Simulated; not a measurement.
## Ni vacancy (V_Ni) in NiAl (Pm-3m)

Computed with PBE, PAW (plane waves to 420 eV). Set-up: 54-site cell; 4×4×4 shifted k-points; start: the Ni site; no Hubbard U; energies good to tenths of an eV; the relaxation kept the symmetry of the starting site.

Neighbours after relaxation, in Å: of the emptied site: Al 2.44, Al 2.44, Al 2.44, Al 2.44, Al 2.44, Al 2.44, Al 2.44, Al 2.44 (the whole nearest shell).

Formation energies E_f are those of the neutral cell. Chemical conditions: Al-rich (Δμ(Ni) = -0.86 eV, bounded by Al3Ni2 (P-3m1); only phases computed here count, gases as isolated molecules at 0 K); Ni-rich (Δμ(Ni) = -0.29 eV, bounded by Al3Ni5 (Cmmm); only phases computed here count, gases as isolated molecules at 0 K). Reference phases: Ni: fcc Ni, ferromagnetic.

```tsv
charge	moment (μB)	point group	largest move off a lattice site (Å)	E_f, Al-rich (eV)	E_f, Ni-rich (eV)
0	not spin-polarised	Oh	0.07	0.18	0.75
```

Point groups are those of the whole cell at tolerances of 0.03 and 0.1 Å ("near" where only the looser one holds); none is given for unsettled states.

All states together cost about 11 core-minutes (a rough figure).
